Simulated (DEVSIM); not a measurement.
System: Ti/ZrO2/p-Ge capacitor, at 300 K.

```
layer (left to right)  material  thickness (nm)  Na (cm⁻³)
---------------------  --------  --------------  ---------
1                          ZrO2            3.00          -
2                            Ge            6100     9.6e15
```

Metal gate on the left, work function 4.33 eV. Fixed charge at the semiconductor interface 5.1e11 cm⁻² (in units of +e); no interface traps.

Constants are typed, rounded textbook-type inputs, not results; the design itself was drawn at random and stands for no fabricated device. Values at 300 K.

```
parameter      ZrO2       Ge
-------------  ----  -------
gap (eV)        5.7    0.664
affinity (eV)   2.6        4
permittivity     25       16
Nc (cm⁻³)         -  1.04e19
Nv (cm⁻³)         -     6e18
```

DEVSIM, 1D Poisson equation in equilibrium, Boltzmann statistics, complete ionisation; no quantum confinement or tunnelling. Metal contacts follow the ideal Schottky-Mott rule: no Fermi-level pinning, no interface dipoles.

### Question
Give the band bending (positive: bands bend down) and minority sheet density.

### Answer

```tsv
Vg (V)	ψs (V)	minority carriers (cm⁻²)
-0.35	-0.147	< 1e8
-0.2	-0.020	< 1e8
-0.05	0.126	< 1e8
0.1	0.274	2.2e9
0.25	0.417	2.8e11
```
